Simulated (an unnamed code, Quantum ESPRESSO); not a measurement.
**Code comparison for YB₂ (P6/mmm, 3 atoms in the cell)**

Self-consistent single point.

```
CELL_PARAMETERS angstrom
      3.30084     0.00000     0.00000
     -1.65042     2.85861     0.00000
      0.00000     0.00000     3.86250
ATOMIC_POSITIONS crystal
  Y  0.00000 0.00000 0.00000
  B  0.33333 0.66667 0.50000
  B  0.66667 0.33333 0.50000
```

Shared settings, as the unnamed code writes them: kpoints.mp_grid.grid = 8 8 6; magnetization.spin_orbit = true; scf.occupations.method = fermi_dirac; scf.occupations.width = 0.1 eV. Potentials and cutoffs stand in the table.

```csv
code,model,pressure (GPa),cutoff
Quantum ESPRESSO,"PBEsol, spin-orbit coupling, PSlibrary fully relativistic ultrasoft (PBE) pseudopotentials",-3.74,50 Ry
unnamed code,"PBEsol with spin-orbit coupling, PAW files made with PBE",-4.54,420 eV
```

The spread over the programs that give each value: pressure within 0.80 GPa.

The unnamed code's pressure is given at a fixed set of plane waves, as the other plane-wave codes print theirs; with its correction for the finite basis it is -4.46 GPa.

The starting cell comes from a database of computed structures (which also holds hypothetical and non-ambient phases and stackings), without a prior relaxation at this level.

Left out of this page: ABINIT (failed or unconverged); Elk, FLEUR and SIESTA (not drawn, or without a comparable value).

Keys are those of the unnamed code.
